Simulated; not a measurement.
# A computed series for ZnSnP2: response to strain

Start from ZnSnP2 in the chalcopyrite structure (space group I-42d, No. 122; a = 5.650 Å, c = 11.325 Å).

Strains are applied to the cell and any free atomic positions relax.

All numbers come from plane-wave PAW DFT at the r2SCAN level (unnamed code 500 eV), spin-orbit coupling left out.

Notes on the quantities. energy relative to the base: free energy F.

```json
[
 {"isotropic strain (%)": "-4.99", "energy relative to the base (meV/atom)": "139.3"},
 {"isotropic strain (%)": "-0.73", "energy relative to the base (meV/atom)": "?"},
 {"isotropic strain (%)": "0", "energy relative to the base (meV/atom)": "0.0"},
 {"isotropic strain (%)": "0.49", "energy relative to the base (meV/atom)": "1.1"},
 {"isotropic strain (%)": "0.78", "energy relative to the base (meV/atom)": "2.7"}
]
```

Problem. Fit ΔE = Aε² + Bε³ (ε in %) to the rows shown and predict the withheld row.

Solution. Least squares on the printed values gives A = 4.60 and B = -0.20 meV/atom (largest residual 0.0 meV/atom); this predicts 2.5 meV/atom, and the run gives 2.6 meV/atom, in agreement.

Whether these cells are dynamically stable was not tested.
